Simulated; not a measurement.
Start from LiNbO3 (space group R3c, No. 161).

```xyz
10
Lattice="2.5949 1.4982 4.6715 -2.5949 1.4982 4.6715 0.0000 -2.9964 4.6715" Properties=species:S:1:pos:R:3 pbc="T T T"
Li     0.0000     0.0000     3.9344
Li     0.0000     0.0000    10.9417
Nb     0.0000     0.0000    14.0075
Nb     0.0000     0.0000     7.0003
O     -0.6422    -1.4587     5.5444
O      1.5844     0.1732     5.5444
O     -0.9421     1.2855     5.5444
O     -1.6528    -0.2127     7.8802
O      0.6422     1.5377     7.8802
O      1.0106    -1.3250     7.8802
```

Cartesian axes are those of the cell as printed.

All numbers come from PBE (PAW, scalar-relativistic without spin-orbit coupling).

Base values:

Band gap: 3.54 eV

One thing is altered: the cell is stretched by 2.25 % along x with no lateral relaxation; the atoms relax in the strained cell.

### Question
Estimate the effect on the band gap and energy relative to the base.

### Answer
The band gap falls by 0.05 eV, from 3.54 eV to 3.49 eV; the energy increases by 2.9 meV/atom.

Whether these cells are dynamically stable was not tested.
